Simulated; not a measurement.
Cell A: a slab of Al (fcc, Fm-3m) cut along (111), 9 atoms, hexagonal cell of 2.86 Å (7.1 Å²), symmetry P-3m1, 18.7 Å thick under 16 Å of vacuum, in-plane vectors held at the crystal's; planes from bottom to top: Al × 9; all atoms within 0.5 Å of the crystal's sites, so no reconstruction; spin state with PBE: run without spin, k-point mesh 18×18×1.
```yaml
crystal:
  lattice:
    - [2.85750, 0.00000, 0.00000]
    - [1.42875, 2.47466, 0.00000]
    - [0.00000, 0.00000, 34.66509]
  atoms:
    - { symbol: Al, position: [0.33333, 0.33333, 0.23048] }
    - { symbol: Al, position: [0.66667, 0.66667, 0.29842] }
    - { symbol: Al, position: [0.00000, 0.00000, 0.36540] }
    - { symbol: Al, position: [0.33333, 0.33333, 0.43279] }
    - { symbol: Al, position: [0.66667, 0.66667, 0.50000] }
    - { symbol: Al, position: [0.00000, 0.00000, 0.56721] }
    - { symbol: Al, position: [0.33333, 0.33333, 0.63460] }
    - { symbol: Al, position: [0.66667, 0.66667, 0.70158] }
    - { symbol: Al, position: [0.00000, 0.00000, 0.76952] }
```

Cell B: a slab of W (bcc, Im-3m) cut along (110), 9 atoms, oblique cell of 3.18 × 2.76 Å (7.2 Å²), symmetry Cmmm, 17.9 Å thick under 16 Å of vacuum, in-plane vectors held at the crystal's; planes from bottom to top: W × 9; all atoms within 0.5 Å of the crystal's sites, so no reconstruction; spin state with PBE: run without spin, k-point mesh 18×20×1.
```yaml
crystal:
  lattice:
    - [3.18370, 0.00000, 0.00000]
    - [1.59185, 2.25122, 0.00000]
    - [0.00000, 0.00000, 34.00975]
  atoms:
    - { symbol: W, position: [0.00000, 0.00000, 0.23743] }
    - { symbol: W, position: [0.50000, 0.00000, 0.30121] }
    - { symbol: W, position: [0.00000, 0.00000, 0.36767] }
    - { symbol: W, position: [0.50000, 0.00000, 0.43382] }
    - { symbol: W, position: [0.00000, 0.00000, 0.50000] }
    - { symbol: W, position: [0.50000, 0.00000, 0.56618] }
    - { symbol: W, position: [0.00000, 0.00000, 0.63233] }
    - { symbol: W, position: [0.50000, 0.00000, 0.69879] }
    - { symbol: W, position: [0.00000, 0.00000, 0.76257] }
```

Cell C: a slab of Pt (fcc, Fm-3m) cut along (111), 9 atoms, hexagonal cell of 2.81 Å (6.8 Å²), symmetry P-3m1, 18.3 Å thick under 16 Å of vacuum, in-plane vectors held at the crystal's; planes from bottom to top: Pt × 9; all atoms within 0.5 Å of the crystal's sites, so no reconstruction; spin state with PBE: run without spin, k-point mesh 19×19×1.
```yaml
crystal:
  lattice:
    - [2.80863, 0.00000, 0.00000]
    - [1.40432, 2.43235, 0.00000]
    - [0.00000, 0.00000, 34.34590]
  atoms:
    - { symbol: Pt, position: [0.33333, 0.33333, 0.23305] }
    - { symbol: Pt, position: [0.66667, 0.66667, 0.30028] }
    - { symbol: Pt, position: [0.00000, 0.00000, 0.36667] }
    - { symbol: Pt, position: [0.33333, 0.33333, 0.43322] }
    - { symbol: Pt, position: [0.66667, 0.66667, 0.50000] }
    - { symbol: Pt, position: [0.00000, 0.00000, 0.56678] }
    - { symbol: Pt, position: [0.33333, 0.33333, 0.63333] }
    - { symbol: Pt, position: [0.66667, 0.66667, 0.69972] }
    - { symbol: Pt, position: [0.00000, 0.00000, 0.76695] }
```

Computed with an electronic-structure code (plane waves, PAW), the program's default PAW set, cutoff 500 eV. The structures are at rest with PBE, within the held lattices; other levels are single points on them. Neutral cells; Fermi-Dirac smearing of at most 0.10 eV in the solids, energies taken to zero width. The lattices are those relaxed with PBE, so at other levels the solids can be strained. No structure search was made; lower ones may exist. The runs are scalar-relativistic, without spin-orbit coupling. Values are for these cell sizes. A dispersion term ran beside these levels; it doesn't touch the electrons. Vacuum level less Fermi level; the slabs are metallic.

### Question
Put the candidates in order of work function (top face) (eV), lowest first, for r2SCAN.

### Answer
A (4.11), B (4.86), C (5.74)

The program is a quantum-chemistry and plane-wave code.
